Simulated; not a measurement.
A periodic model of liquid or glassy (it is in mid-quench) Si24O47H: The frame is taken from the quench, at a set temperature of 2537 K (mean kinetic temperature of the ramp that ends there 2931 K), run with the CHGNet potential and a short-range wall. O atoms were pushed apart under 1.9 Å during the dynamics, to hinder bonds among them. The volume is set by the preparation, not predicted. It is a model cell: composition and starting density were chosen by hand, and all elements were melted together. Formal charges leave 3 electrons over. Levels lie close to the Fermi energy in this frame, and no moments were tried. The stretch lasted under a few ps.

```
CELL_PARAMETERS angstrom
     10.25996     0.00000     0.00000
      0.00000    10.25996     0.00000
      0.00000     0.00000    10.25996
ATOMIC_POSITIONS crystal
  Si 0.40659 0.95515 0.99553
  Si 0.70314 0.42603 0.29314
  Si 0.85015 0.79854 0.49537
  Si 0.70273 0.09198 0.90660
  Si 0.15887 0.30905 0.36314
  Si 0.78631 0.70278 0.23493
  Si 0.28582 0.08384 0.52632
  Si 0.59598 0.85284 0.85775
  Si 0.03490 0.59731 0.07484
  Si 0.08665 0.68998 0.76793
  Si 0.31295 0.70075 0.15566
  Si 0.41022 0.45157 0.30410
  Si 0.36419 0.91320 0.28028
  Si 0.31141 0.39732 0.76719
  Si 0.02952 0.96131 0.65623
  Si 0.70812 0.33290 0.57722
  Si 0.10626 0.34331 0.94426
  Si 0.64065 0.61469 0.63741
  Si 0.60796 0.90668 0.13220
  Si 0.91619 0.20719 0.77804
  Si 0.14868 0.51833 0.53933
  Si 0.21324 0.13499 0.10876
  Si 0.48046 0.18326 0.70065
  Si 0.36525 0.63680 0.64317
  O  0.80172 0.33588 0.17366
  O  0.32210 0.77040 0.30418
  O  0.65735 0.04803 0.06833
  O  0.91825 0.92704 0.52793
  O  0.02934 0.61568 0.91576
  O  0.29631 0.40116 0.37750
  O  0.34752 0.24410 0.77162
  O  0.12310 0.18098 0.97942
  O  0.49388 0.96699 0.21960
  O  0.15072 0.66146 0.15728
  O  0.22384 0.98685 0.21789
  O  0.70198 0.83672 0.23578
  O  0.63732 0.80656 0.00100
  O  0.74140 0.71023 0.54778
  O  0.21561 0.43900 0.91081
  O  0.41520 0.51441 0.74249
  O  0.06399 0.43053 0.07558
  O  0.26348 0.72746 0.71383
  O  0.16511 0.01374 0.59759
  O  0.38794 0.56509 0.18767
  O  0.80339 0.23346 0.67826
  O  0.42335 0.06208 0.60961
  O  0.55958 0.38843 0.29718
  O  0.70933 0.95147 0.79766
  O  0.34520 0.09946 0.02445
  O  0.28869 0.60563 0.50860
  O  0.04606 0.58595 0.63157
  O  0.99893 0.34649 0.82221
  O  0.87428 0.61844 0.12045
  O  0.55623 0.16149 0.85462
  O  0.61645 0.73671 0.76113
  O  0.08034 0.44590 0.42176
  O  0.17152 0.24987 0.20778
  O  0.75578 0.36786 0.43610
  O  0.21847 0.40912 0.63117
  O  0.02236 0.83030 0.72690
  O  0.35768 0.03952 0.39863
  O  0.83756 0.16781 0.93820
  O  0.45921 0.94630 0.85210
  O  0.31977 0.78255 0.02474
  O  0.68260 0.60297 0.30011
  O  0.58815 0.25216 0.60425
  O  0.71147 0.47418 0.65207
  O  0.89568 0.77071 0.34526
  O  0.98031 0.07172 0.77429
  O  0.49817 0.64751 0.57407
  O  0.19089 0.19345 0.44797
  H  0.80401 0.25365 0.13432
```

Method: PBE, scalar-relativistic without spin-orbit coupling (plane waves to 420 eV, PAW). Sampling: the zone centre alone; Fermi-Dirac width 0.1 eV; no spin polarisation, though the count of electrons is odd. One k-point is coarse where levels lie close to the Fermi energy, as here: forces can move by some tenths of an eV/Å on a denser mesh.

Problem. What static pressure (without the ions' kinetic part) does the frame have on this sampling and cutoff?

Solution. 2.05 GPa

Problem. Which atoms bear the largest forces, and how large is the r.m.s. force component?

Solution. Si13 (9.41 eV/Å along [-0.44, 0.86, 0.27]), O39 (8.31 eV/Å along [0.81, 0.06, -0.59]), Si12 (6.84 eV/Å along [0.66, 0.58, -0.48]), O25 (6.64 eV/Å along [-0.26, 0.79, 0.55]), Si20 (6.52 eV/Å along [-0.12, 0.61, 0.78]), O47 (6.36 eV/Å along [-0.98, -0.19, -0.07]), Si2 (6.14 eV/Å along [0.94, -0.03, -0.33]), O69 (6.00 eV/Å along [0.43, -0.69, -0.59]). The r.m.s. component is 2.30 eV/Å.
